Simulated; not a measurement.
## ZnS: response to strain and stress

Consider ZnS in the wurtzite structure (space group P6_3mc, No. 186; a = 3.845 Å, c = 6.306 Å). Axes: x lies along a and z along c of the hexagonal cell.

Atoms relax in every strained cell; under biaxial strain the out-of-plane vector relaxes, under stress the whole cell.

Levels (PAW): PBE (420 eV, without spin-orbit coupling); r2SCAN (500 eV, scalar-relativistic without spin-orbit coupling).

The base cell above is that of PBE; each level relaxes its own structures.

```tsv
case	band gap, PBE	band gap, r2SCAN
biaxial strain +2.28 %, plane normal [001]	1.93 eV	2.63 eV
isotropic strain −2.71 %	2.45 eV	(withheld)
isotropic strain −2.62 %	2.44 eV	3.16 eV
isotropic strain −1.24 %	2.25 eV	2.96 eV
tensor shear ε_yz = −0.98 %	2.06 eV	(withheld)
```

### Question
What belongs in the blanks?

### Answer

- isotropic strain −2.71 %, band gap, r2SCAN: 3.18 eV
- tensor shear ε_yz = −0.98 %, band gap, r2SCAN: 2.76 eV

PBE lies below r2SCAN in every row, by 0.70 eV to 0.73 eV. They put the cases in the same order.

Each relaxation kept the symmetry of its starting cell; stability was not tested.
